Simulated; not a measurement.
**BaF2 under a change: Be on a Ba site**

Consider an 18-atom supercell of BaF₂ in the fluorite structure (space group Fm-3m, No. 225; a = 6.2464 Å) at its relaxed geometry.

One thing is altered: a neutral Be on a Ba site, atoms relaxed at fixed cell, starting from a slightly rattled geometry.

All numbers come from DFT with PBE, PAW potentials and a 420 eV plane-wave cutoff, without spin-orbit coupling. Γ-centred 4×4×4 mesh, Fermi–Dirac width 0.01 eV.

| quantity | base | changed | shift |
|---|---|---|---|
| pressure | 0.0 GPa | 0.3 GPa | +0.3 GPa |
| gap of the supercell | 6.73 eV | 6.15 eV | -0.58 eV |
| total moment of the cell | – | 0.0 μB | – |
| largest displacement of a host atom from its site in the perfect cell | – | 1.18 Å | – |
| shift of the substituted atom off its lattice site | – | 1.22 Å | – |

Final structure:

```yaml
crystal:
  lattice:
    - [3.12321, 6.24642, 3.12321]
    - [3.12321, -6.24642, 3.12321]
    - [6.24642, 3.12321, -3.12321]
  atoms:
    - { symbol: Be, position: [0.30898, 0.44699, 0.50889] }
    - { symbol: Ba, position: [0.00148, 0.03781, 0.97032] }
    - { symbol: Ba, position: [0.33424, 0.98622, 0.32294] }
    - { symbol: Ba, position: [0.62023, 0.98599, 0.66202] }
    - { symbol: Ba, position: [0.51680, 0.49965, 0.99894] }
    - { symbol: Ba, position: [0.83677, 0.50000, 0.34068] }
    - { symbol: F, position: [0.44734, 0.57388, 0.60533] }
    - { symbol: F, position: [0.33824, 0.10175, 0.01775] }
    - { symbol: F, position: [0.70733, 0.11053, 0.31581] }
    - { symbol: F, position: [0.13766, 0.26914, 0.62961] }
    - { symbol: F, position: [0.82760, 0.68852, 0.08859] }
    - { symbol: F, position: [0.24791, 0.56004, 0.40458] }
    - { symbol: F, position: [0.27706, 0.92662, 0.66242] }
    - { symbol: F, position: [0.13562, 0.39031, 0.05932] }
    - { symbol: F, position: [0.48072, 0.35362, 0.30984] }
    - { symbol: F, position: [0.71286, 0.34425, 0.67416] }
    - { symbol: F, position: [0.60771, 0.86803, 0.97364] }
    - { symbol: F, position: [0.93500, 0.84238, 0.45952] }
```

Cost of the whole job for the changed cell (relaxation, final SCF and bands): very roughly 80 core-minutes.

Other magnetic orders, which the real material may have, were not ruled out. In so small a cell the defect repeats every few ångströms: this is an ordered compound, not a dilute defect. Seeded moments were not kept for Be on a Ba site. The defect cell is spin-polarised and ends with 0.0 μB.
